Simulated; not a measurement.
Input for (SrO)7/(BaO)7 rock salt (110) superlattice on BaO:

Input:
```yaml
crystal:
  lattice:
    - [3.941202556, 0.0, 0.0]
    - [0.0, 5.573717263, 0.0]
    - [0.0, 0.0, 26.195157021]
  atoms:
    - { symbol: Sr, position: [0.0, 0.0, -0.003387129] }
    - { symbol: O, position: [0.0, 0.5, -0.001697278] }
    - { symbol: Sr, position: [0.5, 0.5, 0.064778325] }
    - { symbol: O, position: [0.5, 0.0, 0.063978379] }
    - { symbol: Sr, position: [0.0, 0.0, 0.132279966] }
    - { symbol: O, position: [0.0, 0.5, 0.13261823] }
    - { symbol: Sr, position: [0.5, 0.5, 0.200092307] }
    - { symbol: O, position: [0.5, 0.0, 0.200092307] }
    - { symbol: Sr, position: [0.0, 0.0, 0.267904648] }
    - { symbol: O, position: [0.0, 0.5, 0.267566385] }
    - { symbol: Sr, position: [0.5, 0.5, 0.335406289] }
    - { symbol: O, position: [0.5, 0.0, 0.336206235] }
    - { symbol: Sr, position: [0.0, 0.0, 0.403571744] }
    - { symbol: O, position: [0.0, 0.5, 0.401881893] }
    - { symbol: Ba, position: [0.5, 0.5, 0.474977753] }
    - { symbol: O, position: [0.5, 0.0, 0.472889886] }
    - { symbol: Ba, position: [0.0, 0.0, 0.549457132] }
    - { symbol: O, position: [0.0, 0.5, 0.55062574] }
    - { symbol: Ba, position: [0.5, 0.5, 0.62503344] }
    - { symbol: O, position: [0.5, 0.0, 0.624519859] }
    - { symbol: Ba, position: [0.0, 0.0, 0.700092307] }
    - { symbol: O, position: [0.0, 0.5, 0.700092307] }
    - { symbol: Ba, position: [0.5, 0.5, 0.775151175] }
    - { symbol: O, position: [0.5, 0.0, 0.775664756] }
    - { symbol: Ba, position: [0.0, 0.0, 0.850727482] }
    - { symbol: O, position: [0.0, 0.5, 0.849558874] }
    - { symbol: Ba, position: [0.5, 0.5, 0.925206861] }
    - { symbol: O, position: [0.5, 0.0, 0.927294728] }
basis:
  ecutwfc: 420
  ecutrho_ratio: 4
  xc_grid: 2
kpoints:
  mp_grid: { grid: [6, 4, 1] }
hamiltonian:
  xc: pbe
  dispersion: none
  pseudopotentials: { kind: paw }
scf:
  n_extra_bands: 36
  occupations: { method: fermi_dirac, width: 0.01 }
output:
  eigenstates:
    kpoints:
      - [0, 0, 0]
      - [0, 0, 0.5]
      - [0.5, 0.5, 0]
      - [0.5, 0, 0]
      - [0, 0.5, 0]
    e_range: [-5, 6]
    localisation: true
  eigenvalues: true
magnetization:
  noncollinear: true
  spin_orbit: true
```

Method: PBE with spin-orbit coupling (plane waves to 420 eV, PAW).  Its k-point mesh 6×4×1, Fermi–Dirac width 0.01 eV.

Write the closing report of this run, without the band table and long remarks, to eight decimals at most.


```
SCF converged after 12 iterations
Magnetization: |M| = 0.0000 μB,  M = (+0.0000, +0.0000, +0.0000) μB
Absolute magnetization: 0.0000 μB (∫|m|)
  site 0: m = (+0.0000, +0.0000, +0.0000) μB, |m| = 0.0000 μB  (R = 1.09 Å)
  site 1: m = (+0.0000, +0.0000, +0.0000) μB, |m| = 0.0000 μB  (R = 1.08 Å)
  site 2: m = (+0.0000, +0.0000, +0.0000) μB, |m| = 0.0000 μB  (R = 1.08 Å)
  site 3: m = (+0.0000, +0.0000, +0.0000) μB, |m| = 0.0000 μB  (R = 1.09 Å)
  site 4: m = (+0.0000, +0.0000, +0.0000) μB, |m| = 0.0000 μB  (R = 1.09 Å)
  site 5: m = (+0.0000, +0.0000, +0.0000) μB, |m| = 0.0000 μB  (R = 1.09 Å)
  site 6: m = (+0.0000, +0.0000, +0.0000) μB, |m| = 0.0000 μB  (R = 1.09 Å)
  site 7: m = (+0.0000, +0.0000, +0.0000) μB, |m| = 0.0000 μB  (R = 1.09 Å)
  site 8: m = (+0.0000, +0.0000, +0.0000) μB, |m| = 0.0000 μB  (R = 1.09 Å)
  site 9: m = (+0.0000, +0.0000, +0.0000) μB, |m| = 0.0000 μB  (R = 1.09 Å)
  site 10: m = (+0.0000, +0.0000, +0.0000) μB, |m| = 0.0000 μB  (R = 1.08 Å)
  site 11: m = (+0.0000, +0.0000, +0.0000) μB, |m| = 0.0000 μB  (R = 1.09 Å)
  site 12: m = (+0.0000, +0.0000, +0.0000) μB, |m| = 0.0000 μB  (R = 1.09 Å)
  site 13: m = (+0.0000, +0.0000, +0.0000) μB, |m| = 0.0000 μB  (R = 1.08 Å)
  site 14: m = (+0.0000, +0.0000, +0.0000) μB, |m| = 0.0000 μB  (R = 1.13 Å)
  site 15: m = (+0.0000, +0.0000, +0.0000) μB, |m| = 0.0000 μB  (R = 1.11 Å)
  site 16: m = (+0.0000, +0.0000, +0.0000) μB, |m| = 0.0000 μB  (R = 1.15 Å)
  site 17: m = (+0.0000, +0.0000, +0.0000) μB, |m| = 0.0000 μB  (R = 1.14 Å)
  site 18: m = (+0.0000, +0.0000, +0.0000) μB, |m| = 0.0000 μB  (R = 1.14 Å)
  site 19: m = (+0.0000, +0.0000, +0.0000) μB, |m| = 0.0000 μB  (R = 1.15 Å)
  site 20: m = (+0.0000, +0.0000, +0.0000) μB, |m| = 0.0000 μB  (R = 1.15 Å)
  site 21: m = (+0.0000, +0.0000, +0.0000) μB, |m| = 0.0000 μB  (R = 1.15 Å)
  site 22: m = (+0.0000, +0.0000, +0.0000) μB, |m| = 0.0000 μB  (R = 1.14 Å)
  site 23: m = (+0.0000, +0.0000, +0.0000) μB, |m| = 0.0000 μB  (R = 1.15 Å)
  site 24: m = (+0.0000, +0.0000, +0.0000) μB, |m| = 0.0000 μB  (R = 1.15 Å)
  site 25: m = (+0.0000, +0.0000, +0.0000) μB, |m| = 0.0000 μB  (R = 1.14 Å)
  site 26: m = (+0.0000, +0.0000, +0.0000) μB, |m| = 0.0000 μB  (R = 1.13 Å)
  site 27: m = (+0.0000, +0.0000, +0.0000) μB, |m| = 0.0000 μB  (R = 1.11 Å)
Free energy (F): -74475.584547 eV
Harris-Foulkes:  -74475.584547 eV  (|F-HF|=8.09e-9)
Internal energy: -74475.584547 eV  (E = F + TS)
E sigma→0 (E₀):  -74475.584547 eV
Fermi energy:    8.771371 eV
--- Per-component energies (eV) ---
  E_band       = -708.004144
  E_kinetic    = 5342.205243
  E_local      = -11120.861737  (includes V_loc(G=0)·N_el)
  E_nonlocal   = 2482.335383
  E_hartree    = 3520.507601
  E_xc         = -3442.260850
  E_vxc        = -3426.453838  (∫ρ·V_xc dr)
  E_paw        = -57683.751911  (= ΣΔE_a)
  E_vpaw       = -1026.290941  (= ΣTr[D̂ρ^β])
  E_aug_tail   = 0.033349  (compensation charges beyond the density's cutoff)
  E_ewald      = -13573.791626
  E_smearing   = 0.000000  (= −TS)
  E_closure    = 0.000000  (closes the sum)
  Σ components = -74475.584547   (vs F -74475.584547, Δ=0.00e0)
```

Cost: about 10 core-minutes (a rough figure).
